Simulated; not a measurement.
```
CELL_PARAMETERS angstrom
      0.00000     2.69198     2.69198
      2.69198     0.00000     2.69198
      2.69198     2.69198     0.00000
ATOMIC_POSITIONS crystal
  Cd 0.00000 0.00000 0.00000
  F  0.25000 0.25000 0.25000
  F  0.75000 0.75000 0.75000
```

**Question.** List the harmonic phonon frequencies (cm⁻¹; finite displacements on a 6×6×6 mesh, PBEsol functional, plane-wave PAW, k mesh 6×6×6) at q = (0.000, 0.167, -0.500), (0.000, 0.000, 0.333), (0.000, 0.167, -0.333), in fractions of this cell's reciprocal vectors. At Γ leave out the LO-TO shift.

**Answer.** 
- (0.000, 0.167, -0.500): 87, 106, 164, 199, 209, 243, 309, 318, 365
- (0.000, 0.000, 0.333): 74, 74, 146, 236, 236, 287, 287, 295, 352
- (0.000, 0.167, -0.333): 86, 97, 154, 183, 239, 271, 285, 317, 364

The PAW data sets were generated under PBE and serve the other functionals too.
